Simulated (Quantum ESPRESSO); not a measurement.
A self-consistent single point of Hf₂HC (R-3m, 4 atoms in the cell) with Quantum ESPRESSO.

Method of the run: PBEsol, GBRV 1.5 ultrasoft (PBESOL) pseudopotentials (plane waves; Quantum ESPRESSO).

The change in words: lattice scaled by 0.98. Reference geometry:
```
Hf2HC
1.0
    1.64565     0.95011     5.17841
   -1.64565     0.95011     5.17841
    0.00000    -1.90023     5.17841
Hf H C
2 1 1
Direct
  0.75545   0.75545   0.75545
  0.24455   0.24455   0.24455
  0.00000   0.00000   0.00000
  0.50000   0.50000   0.50000
```

Reference input (self-consistent single point, DFT, PBEsol, plane waves, GBRV 1.5 ultrasoft (PBESOL) pseudopotentials): ecutwfc = 40 Ry; ecutrho = 320 Ry; occupations = smearing; smearing = gauss; degauss = 0.0073499 Ry; potentials = {Hf: hf_pbesol_v1.uspp.F.UPF, H: h_pbesol_v1.4.uspp.F.UPF, C: c_pbesol_v1.2.uspp.F.UPF}; K_POINTS = automatic 11 11 11 0 0 0; conv_thr = 1e-10 Ry. This run's input differs from it in these lines:

```diff
@@ -26,5 +26,5 @@
 CELL_PARAMETERS angstrom
-   1.645645072     0.950113625     5.178413000
-  -1.645645072     0.950113625     5.178413000
-   0.000000000    -1.900227250     5.178413000
+   1.612732068     0.931111294     5.074845000
+  -1.612732068     0.931111294     5.074845000
+   0.000000000    -1.862222588     5.074845000
 ATOMIC_POSITIONS crystal
```

Output, abridged:

```
     Self-consistent Calculation

     iteration #  1     ecut=    40.00 Ry     beta= 0.70

     negative rho (up, down):  2.140E-01 0.000E+00

     total energy              =    -328.45870905 Ry
     estimated scf accuracy    <       4.45205631 Ry

     iteration #  2     ecut=    40.00 Ry     beta= 0.70

     negative rho (up, down):  2.198E-01 0.000E+00

     total energy              =    -329.41075879 Ry
     estimated scf accuracy    <       1.83391017 Ry

     iteration #  3     ecut=    40.00 Ry     beta= 0.70

     negative rho (up, down):  2.222E-01 0.000E+00

     total energy              =    -329.79296877 Ry
     estimated scf accuracy    <       0.45115810 Ry

   [... 5 blocks of this kind left out ...]

     iteration #  9     ecut=    40.00 Ry     beta= 0.70

     negative rho (up, down):  2.253E-01 0.000E+00

     total energy              =    -329.90268646 Ry
     estimated scf accuracy    <          2.0E-10 Ry

     iteration # 10     ecut=    40.00 Ry     beta= 0.70

     negative rho (up, down):  2.253E-01 0.000E+00
     End of self-consistent calculation

     Number of k-points >= 100: set verbosity='high' to print the bands.

     the Fermi energy is    16.2928 ev

!    total energy              =    -329.90268646 Ry
     estimated scf accuracy    <          1.4E-11 Ry
     smearing contrib. (-TS)   =      -0.00075255 Ry
     internal energy E=F+TS    =    -329.90193391 Ry

     convergence has been achieved in  10 iterations

     negative rho (up, down):  2.253E-01 0.000E+00

     Forces acting on atoms (cartesian axes, Ry/au):

     atom    1 type  1   force =     0.00000000    0.00000000   -0.02448279
     atom    2 type  1   force =     0.00000000    0.00000000    0.02448279
     atom    3 type  2   force =    -0.00000000    0.00000000    0.00000000
     atom    4 type  3   force =    -0.00000000    0.00000000   -0.00000000

     Total force =     0.034624     Total SCF correction =     0.000014

     negative rho (up, down):  2.253E-01 0.000E+00
          total   stress  (Ry/bohr**3)                   (kbar)     P=       98.47
   0.00067264  -0.00000000   0.00000000           98.95       -0.00        0.00
   0.00000000   0.00067264  -0.00000000            0.00       98.95       -0.00
  -0.00000000   0.00000000   0.00066291           -0.00        0.00       97.52

   JOB DONE.
```

The run converged in 10 iterations. Against the reference run the free energy rises by 17.1 meV/atom, the pressure goes from -3.16 to 9.85 GPa and the largest force goes from 0.039 to 0.629 eV/Å.

The starting cell comes from a database of computed structures (which also holds hypothetical and non-ambient phases and stackings), without a prior relaxation at this level. For this run, on top of that: lattice scaled by 0.98. With a pressure of about 10 GPa the cell is away from its equilibrium volume at this level.

Cost on one core of a shared machine: roughly 2 min.
